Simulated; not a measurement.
Band offsets of CdS less GaAs at a (10-10) junction, both in the wurtzite type (GaAs held in this type, which need not be the stable form) on the lattice of GaAs, plain interfaces, from a 4/4 superlattice relaxed at PBE. Every level ran on that geometry; hybrids on coarser meshes.

Values marked by level come from PBE (plane waves to 420 eV, PAW); HSE06 (plane waves to 420 eV, PAW); HSE06 with spin-orbit coupling (plane waves to 420 eV, PAW). Geometries and values that name no level are of the first. Values not marked SOC have no spin–orbit coupling; PBE gaps are too small against experiment. Its k-point mesh 8×5×1, Fermi–Dirac width 0.01 eV. HSE06 ran on meshes of its own (5×3×3, 4×3×1, 4×3×3, 4×3×2); its edges and gaps are taken over the mesh and over extra points off it, mostly where PBE has its edges.

```json
[
 {"level": "PBE", "valence offset (eV)": "-1.01", "conduction offset (eV)": "–", "alignment": "–"},
 {"level": "HSE06 edges, PBE line-up", "valence offset (eV)": "?", "conduction offset (eV)": "?", "alignment": "?"},
 {"level": "HSE06", "valence offset (eV)": "?", "conduction offset (eV)": "?", "alignment": "–"},
 {"level": "HSE06+SOC", "valence offset (eV)": "?", "conduction offset (eV)": "?", "alignment": "?"}
]
```

Question: What belongs in the gaps?

Answer: 
- HSE06 edges, PBE line-up, valence offset (eV): -1.28
- HSE06 edges, PBE line-up, conduction offset (eV): -0.19
- HSE06 edges, PBE line-up, alignment: type II
- HSE06, valence offset (eV): -1.34
- HSE06, conduction offset (eV): -0.26
- HSE06+SOC, valence offset (eV): -1.44
- HSE06+SOC, conduction offset (eV): -0.26
- HSE06+SOC, alignment: type II

Against the last row, PBE's valence offset differs by +0.43 eV (PBE less that row).
